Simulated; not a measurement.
Band gap of SrLaAlO4 (I4mm, No. 107, 7 atoms in the cell; start mp-1218184) at several levels of theory

No measured value is used here.

| level (code) | value (eV) |
|---|---|
| LDA | 2.98 |
| PBEsol | 3.01 |
| PBEsol+SOC | 2.98 (indirect) |
| r²SCAN | 3.55 |
| r²SCAN+SOC | 3.53 (indirect) |
| dielectric-dependent PBEsol hybrid | 5.04 |
| HSE06 | 4.58 |
| HSE06+SOC | 4.55 (indirect) |
| PBE0 | 5.32 |

Computed values are for a static lattice. Levels without +SOC have no spin–orbit coupling; where heavier elements are present it shifts gaps, mostly down, and can invert bands.  The dielectric-dependent PBEsol hybrid took an exact-exchange fraction of 0.229 (1/ε∞ as computed). Values are at the PBEsol cell. Cutoffs and k meshes differ between the levels. The program's density-functional and Hartree–Fock values are scalar-relativistic unless marked +SOC, with PAW data made under PBE.

A start named mp-… is a Materials Project structure, which need not be a measured phase.

The program is a first-principles code.
